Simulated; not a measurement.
The reference is a 24-atom supercell of MgO in the rock salt structure (space group Fm-3m, No. 225; a = 4.2149 Å) at its relaxed geometry.

Computed with Kohn–Sham DFT with the PBEsol functional, run with PAW and 420 eV plane waves, spin-orbit coupling left out, earlier PAW set.

One neutral defect a cell, atoms relaxed at fixed cell.

One change was made to it. Results:

| quantity | base | after |
|---|---|---|
| pressure | 0.0 GPa | 24.7 GPa |
| gap of the supercell | 4.62 eV | 0.84 eV |
| largest displacement of a host atom from its site in the perfect cell | – | 1.08 Å |
| total moment of the cell | – | 0.0 μB |

Task: Name the change that was made.
A. O on a Mg site (antisite)
B. H interstitial (started 1.49 Å from the nearest host atom), symmetric start
C. Mg interstitial (started 1.83 Å from the nearest host atom)

Result: C, Mg interstitial (started 1.83 Å from the nearest host atom). For comparison, the gap of the supercell in the other runs: O on a Mg site (antisite) gives 0.53 eV; H interstitial (started 1.49 Å from the nearest host atom), symmetric start gives zero.

Other magnetic orders, which the real material may have, were not ruled out. In so small a cell the defect repeats every few ångströms: this is an ordered compound, not a dilute defect. The mesh was chosen for an insulator and is coarse for the gapless case. Defects with a symmetric start kept the site's symmetry and may sit on a saddle; the others started slightly shaken. Seeded moments were not kept for Mg interstitial (started 1.83 Å from the nearest host atom) and H interstitial (started 1.49 Å from the nearest host atom). The gap of the O antisite joins edges of opposite spin (a spin-flip gap).
